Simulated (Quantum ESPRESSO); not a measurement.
## A self-consistent single point of MoW₂S₆ (P-6m2, 9 atoms in the cell) with Quantum ESPRESSO

Method: LDA (PZ), GBRV 1.5 ultrasoft (LDA) pseudopotentials (plane waves; Quantum ESPRESSO).

The input file:

```fortran
&CONTROL
   calculation = 'scf'
   prefix = 'scf'
   outdir = './tmp/'
   pseudo_dir = './'
   tprnfor = .true.
   tstress = .true.
/
&SYSTEM
   ibrav = 4
   celldm(1) = 6.018210676
   celldm(3) = 8.81647267450
   nat = 9
   ntyp = 3
   ecutwfc = 40
   ecutrho = 320
   occupations = 'fixed'
   nbnd = 45
/
&ELECTRONS
   conv_thr = 1.0d-9
   mixing_beta = 0.3
/
ATOMIC_SPECIES
Mo    95.9500  mo_lda_v1.uspp.F.UPF
W    183.8400  w_lda_v1.2.uspp.F.UPF
S     32.0600  s_lda_v1.4.uspp.F.UPF
ATOMIC_POSITIONS {crystal}
Mo    0.000000000    0.000000000    0.000000000
W     0.666666667    0.333333333    0.768950000
W     0.666666667    0.333333333    0.231050000
S     0.666666667    0.333333333    0.055240000
S     0.666666667    0.333333333    0.944760000
S     0.000000000    0.000000000    0.713420000
S     0.000000000    0.000000000    0.286580000
S     0.000000000    0.000000000    0.175500000
S     0.000000000    0.000000000    0.824500000
K_POINTS {automatic}
5 5 1  0 0 0
```

Output, abridged:

```
     G-vector sticks info
     --------------------
     sticks:   dense  smooth     PW     G-vecs:    dense   smooth      PW
     Sum         805     397    121               160935    56733    9561

     bravais-lattice index     =            4
     lattice parameter (alat)  =       6.0182  a.u.
     unit-cell volume          =    1664.2848 (a.u.)^3
     number of atoms/cell      =            9
     number of atomic types    =            3
     number of electrons       =        78.00
     number of Kohn-Sham states=           45
     kinetic-energy cutoff     =      40.0000  Ry
     charge density cutoff     =     320.0000  Ry
     scf convergence threshold =      1.0E-09
     mixing beta               =       0.3000
     number of iterations used =            8  plain     mixing
     Exchange-correlation=  SLA  PZ   NOGX NOGC
                           (   1   1   0   0   0   0   0)

     crystal axes: (cart. coord. in units of alat)
               a(1) = (   1.000000   0.000000   0.000000 )
               a(2) = (  -0.500000   0.866025   0.000000 )
               a(3) = (   0.000000   0.000000   8.816473 )

     reciprocal axes: (cart. coord. in units 2 pi/alat)
               b(1) = (  1.000000  0.577350 -0.000000 )
               b(2) = (  0.000000  1.154701  0.000000 )
               b(3) = (  0.000000 -0.000000  0.113424 )

     ./mo_lda_v1.uspp.F.UPF
     Pseudo is Ultrasoft + core correction, Zval = 14.0
     Using radial grid of  889 points,  6 beta functions with:
     Q(r) pseudized with  6 coefficients,  rinner =    1.000   1.000   1.000
                                                       1.000   1.000

     ./w_lda_v1.2.uspp.F.UPF
     Pseudo is Ultrasoft + core correction, Zval = 14.0
     Using radial grid of  923 points,  8 beta functions with:
     Q(r) pseudized with  6 coefficients,  rinner =    1.350   1.350   1.350
                                                       1.350   1.350   1.350
                                                       1.350

     ./s_lda_v1.4.uspp.F.UPF
     Pseudo is Ultrasoft + core correction, Zval =  6.0
     Using radial grid of  907 points,  6 beta functions with:
     Q(r) pseudized with  8 coefficients,  rinner =    1.300   1.300   1.300
                                                       1.300   1.300

     atomic species   valence    mass     pseudopotential
     Mo               14.00    95.95000     Mo( 1.00)
     W                14.00   183.84000     W ( 1.00)
     S                 6.00    32.06000     S ( 1.00)

     12 Sym. Ops. (no inversion) found

   Cartesian axes

     site n.     atom                  positions (alat units)
         1        Mo     tau(   1) = (   0.0000000   0.0000000   0.0000000  )
         2        W      tau(   2) = (   0.5000000   0.2886751   6.7794267  )
         3        W      tau(   3) = (   0.5000000   0.2886751   2.0370460  )
         4        S      tau(   4) = (   0.5000000   0.2886751   0.4870220  )
         5        S      tau(   5) = (   0.5000000   0.2886751   8.3294507  )
         6        S      tau(   6) = (   0.0000000   0.0000000   6.2898479  )
         7        S      tau(   7) = (   0.0000000   0.0000000   2.5266247  )
         8        S      tau(   8) = (   0.0000000   0.0000000   1.5472910  )
         9        S      tau(   9) = (   0.0000000   0.0000000   7.2691817  )

     number of k points=     5
                       cart. coord. in units 2pi/alat
        k(    1) = (   0.0000000   0.0000000   0.0000000), wk =   0.0800000
        k(    2) = (   0.0000000   0.2309401   0.0000000), wk =   0.4800000
        k(    3) = (   0.0000000   0.4618802   0.0000000), wk =   0.4800000
        k(    4) = (   0.2000000   0.3464102   0.0000000), wk =   0.4800000
        k(    5) = (   0.2000000   0.5773503   0.0000000), wk =   0.4800000

     Dense  grid:   160935 G-vectors     FFT dimensions: (  36,  36, 320)

     Smooth grid:    56733 G-vectors     FFT dimensions: (  25,  25, 216)

     Initial potential from superposition of free atoms

     starting charge      77.7984, renormalised to      78.0000

     negative rho (up, down):  1.217E-01 0.000E+00

     Self-consistent Calculation

     iteration #  1     ecut=    40.00 Ry     beta= 0.30
     Davidson diagonalization with overlap
     ethr =  1.00E-02,  avg # of iterations =  2.4

     Threshold (ethr) on eigenvalues was too large:
     Diagonalizing with lowered threshold

     Davidson diagonalization with overlap
     ethr =  5.43E-04,  avg # of iterations =  2.4

     negative rho (up, down):  1.234E-01 0.000E+00

     total energy              =    -603.01307122 Ry
     estimated scf accuracy    <       0.46650326 Ry

     iteration #  2     ecut=    40.00 Ry     beta= 0.30
     Davidson diagonalization with overlap
     ethr =  5.98E-04,  avg # of iterations =  9.0

     negative rho (up, down):  1.240E-01 0.000E+00

     total energy              =    -603.02871914 Ry
     estimated scf accuracy    <       0.82383269 Ry

     iteration #  3     ecut=    40.00 Ry     beta= 0.30
     Davidson diagonalization with overlap
     ethr =  5.98E-04,  avg # of iterations =  2.8

     negative rho (up, down):  1.260E-01 0.000E+00

     total energy              =    -603.09301096 Ry
     estimated scf accuracy    <       0.05143343 Ry

   [... 13 blocks of this kind left out ...]

     iteration # 17     ecut=    40.00 Ry     beta= 0.30
     Davidson diagonalization with overlap
     ethr =  1.39E-11,  avg # of iterations =  5.0

     negative rho (up, down):  1.284E-01 0.000E+00

     total energy              =    -603.10363058 Ry
     estimated scf accuracy    <          6.3E-09 Ry

     iteration # 18     ecut=    40.00 Ry     beta= 0.30
     Davidson diagonalization with overlap
     ethr =  8.07E-12,  avg # of iterations =  2.4

     negative rho (up, down):  1.284E-01 0.000E+00

     End of self-consistent calculation

          k = 0.0000 0.0000 0.0000 (  7031 PWs)   bands (ev):

   -69.1758 -69.1758 -56.1055 -33.4093 -33.4092 -33.2519 -33.2519 -33.2517
   -33.2517 -30.3058 -30.0931 -30.0931  -9.8991  -9.8964  -9.4404  -8.2479
    -8.2050  -8.0425  -1.6202  -1.5367  -0.9564   1.9196   1.9196   1.9197
     1.9197   1.9464   1.9464   2.2442   2.7205   3.0728   3.0728   3.1708
     3.1708   3.1715   3.1715   3.3972   4.4857   4.9504   5.1600   7.3754
     7.3754   7.6574   7.6578   7.6927   7.6977

          k = 0.0000 0.2309 0.0000 (  7089 PWs)   bands (ev):

   -69.1701 -69.1701 -56.0925 -33.3879 -33.3879 -33.3700 -33.3698 -33.2796
   -33.2795 -30.2797 -30.2255 -30.1233  -9.2755  -9.2727  -8.8818  -8.0145
    -7.9823  -7.8307  -0.9586  -0.8662  -0.4217   0.6567   0.6597   0.9894
     1.2015   1.4016   1.5667   2.3481   2.3846   2.3884   2.5092   2.5147
     2.5255   3.2304   3.3753   3.7073   4.1688   4.3175   4.3262   6.7620
     7.0579   7.1431   7.2985   7.3858   7.4632

   [... 3 blocks of this kind left out ...]

     highest occupied, lowest unoccupied level (ev):     5.1600    6.4910

!    total energy              =    -603.10363058 Ry
     estimated scf accuracy    <          7.3E-10 Ry

     The total energy is the sum of the following terms:
     one-electron contribution =   -2650.38710136 Ry
     hartree contribution      =    1340.87229683 Ry
     xc contribution           =    -151.91387799 Ry
     ewald contribution        =     858.32505193 Ry

     convergence has been achieved in  18 iterations

     negative rho (up, down):  1.284E-01 0.000E+00

     Forces acting on atoms (cartesian axes, Ry/au):

     atom    1 type  1   force =     0.00000000    0.00000000    0.00000000
     atom    2 type  2   force =     0.00000000    0.00000000    0.00009122
     atom    3 type  2   force =     0.00000000    0.00000000   -0.00009122
     atom    4 type  3   force =    -0.00000000   -0.00000000   -0.01127940
     atom    5 type  3   force =     0.00000000    0.00000000    0.01127940
     atom    6 type  3   force =    -0.00000000    0.00000000    0.01415914
     atom    7 type  3   force =     0.00000000    0.00000000   -0.01415914
     atom    8 type  3   force =     0.00000000    0.00000000    0.01070775
     atom    9 type  3   force =    -0.00000000   -0.00000000   -0.01070775

     Total force =     0.029745     Total SCF correction =     0.000145

     negative rho (up, down):  1.284E-01 0.000E+00
          total   stress  (Ry/bohr**3)                   (kbar)     P=      -42.41
  -0.00032543   0.00000000   0.00000000          -47.87        0.00        0.00
   0.00000000  -0.00032543  -0.00000000            0.00      -47.87       -0.00
   0.00000000   0.00000000  -0.00021406            0.00        0.00      -31.49

   JOB DONE.
```

The run converged in 18 iterations.

The starting cell comes from a database of computed structures (which also holds hypothetical and non-ambient phases and stackings), without a prior relaxation at this level. Spin-orbit coupling is off. The 5×5 k-mesh misses the K point, where band edges of such layers can lie, so the gap between the printed highest occupied and lowest unoccupied levels is only an upper bound on this method's gap. The cell holds a slab of three layers (WS₂, MoS₂, WS₂) with a wide vacuum along c, so its volume is arbitrary and the pressure of about -4 GPa isn't that of a bulk crystal. The in-plane stress and the forces on the sulfur atoms show that the slab isn't relaxed at this level.

Cost on one core of a shared machine: roughly 5 min.
